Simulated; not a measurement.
A 48-atom cell of H on the S site in monolayer 1H WS2, charge 0, off equilibrium (a step of a relaxation). Calculation: PBE, PAW (plane waves to 420 eV). 3×3×1 Γ-centred k-points, spin-polarised from a moment of 1 μB. The relaxation began from host sites, with small random moves.

```
48
Lattice="12.750 0.000 0.000 -6.375 11.041 0.000 0.000 0.000 20.000" Properties=species:S:1:pos:R:3 pbc="T T T"
W     -0.056     1.861     9.991
H      1.637     0.912    11.612
S      1.574     0.960     8.470
W     -1.598     4.605    10.007
S      0.045     3.682    11.532
S      0.002     3.672     8.432
W     -3.181     7.361    10.006
S     -1.602     6.440    11.573
S     -1.599     6.434     8.432
W     -4.747    10.118     9.951
S     -3.155     9.169    11.610
S     -3.184     9.193     8.429
W      3.175     1.863    10.054
S      4.789     0.875    11.533
S      4.781     0.923     8.420
W      1.594     4.603     9.991
S      3.172     3.635    11.536
S      3.190     3.679     8.437
W     -0.004     7.365     9.993
S      1.585     6.443    11.573
S      1.588     6.435     8.432
W     -1.597    10.129    10.004
S      0.007     9.197    11.574
S      0.005     9.208     8.427
W      6.383     1.839     9.997
S      7.976     0.923    11.567
S      7.974     0.927     8.431
W      4.785     4.601    10.008
S      6.381     3.683    11.565
S      6.374     3.674     8.435
W      3.196     7.362     9.996
S      4.779     6.442    11.562
S      4.785     6.443     8.421
W      1.596    10.114    10.004
S      3.187     9.196    11.564
S      3.195     9.197     8.426
W      9.569     1.834     9.998
S     11.114     0.880    11.557
S     11.149     0.921     8.434
W      7.962     4.600     9.993
S      9.557     3.674    11.574
S      9.562     3.672     8.432
W      6.367     7.359    10.004
S      7.975     6.440    11.577
S      7.972     6.434     8.425
W      4.783    10.130     9.997
S      6.392     9.147    11.551
S      6.367     9.201     8.424
```

Task: Which atoms (counted from 1) feel the largest forces, and how much energy is released by the end of this relaxation?

Result: 
```
atom     Fx     Fy     Fz  size (eV/Å)
----  -----  -----  -----  -----------
W13   -0.70  -1.61  -0.95         2.00
H2     0.12   0.03  -1.97         1.97
W10    0.27   0.01   1.46         1.48
S17    0.00   0.82   1.03         1.31
W1     1.11   0.02   0.34         1.16
S47    0.20   1.00   0.06         1.02
```
Relaxation lowers the energy by 1.20 eV.
